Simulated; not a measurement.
**Ga(As,Sb): Ga₈As₇Sb**

A 16-atom cell of Ga(As,Sb) started in the zinc blende structure, site fractions As 0.875, Sb 0.125, short-range order -0.14 among the nearest mixed sites of the first mixed sublattice (0 is random, a negative value favours unlike neighbours), space group F-43m at the end, an ordered arrangement, reached from a slightly distorted start without symmetry (P1).

The mixing enthalpy is taken against the end members in the zinc blende type, relaxed in the same cell and mesh.

Levels used, each named beside its values: PBE (plane waves to 420 eV, PAW); PBE with spin-orbit coupling (plane waves to 420 eV, PAW). Geometries and values that name no level are of the first. Values not marked SOC have no spin–orbit coupling. Its k-point mesh 4×4×4, Fermi–Dirac width 0.01 eV.

The volume per atom is 24.50 Å³ and the As–Ga bonds (within 1.22 times the sum of covalent radii) comes out as 2.503 Å on average, from 2.486 to 2.519 (28). The Ga–Sb bonds (within 1.22 times the sum of covalent radii) is 2.606 Å on average, from 2.605 to 2.606 (4). The mixing enthalpy per site of the mixed sublattice is 32 meV. The departure of the mean lattice parameter from Vegard's line is under 0.15 %, inside the noise of the relaxations. The PBE gap over the mesh and listed points off it comes out as closed or nearly so. The PBE+SOC gap over the mesh and listed points off it is closed or nearly so.

```yaml
crystal:
  lattice:
    - [-0.00045, 5.80893, 5.80926]
    - [5.80868, 0.00001, 5.80881]
    - [5.80902, 5.80881, -0.00033]
  atoms:
    - { symbol: Ga, position: [0.99545, 0.99581, 0.01379] }
    - { symbol: Ga, position: [0.99555, 0.99561, 0.49592] }
    - { symbol: Ga, position: [0.99904, 0.50042, 0.00061] }
    - { symbol: Ga, position: [0.99556, 0.51358, 0.49567] }
    - { symbol: Ga, position: [0.50037, 0.99917, 0.00055] }
    - { symbol: Ga, position: [0.51345, 0.99560, 0.49591] }
    - { symbol: Ga, position: [0.50027, 0.50041, 0.00065] }
    - { symbol: Ga, position: [0.50026, 0.50052, 0.49935] }
    - { symbol: As, position: [0.12493, 0.12498, 0.12553] }
    - { symbol: Sb, position: [0.12505, 0.12511, 0.62536] }
    - { symbol: As, position: [0.12486, 0.62536, 0.12530] }
    - { symbol: As, position: [0.12484, 0.62522, 0.62517] }
    - { symbol: As, position: [0.62507, 0.12498, 0.12550] }
    - { symbol: As, position: [0.62517, 0.12504, 0.62513] }
    - { symbol: As, position: [0.62502, 0.62509, 0.12530] }
    - { symbol: As, position: [0.62516, 0.62517, 0.62522] }
```
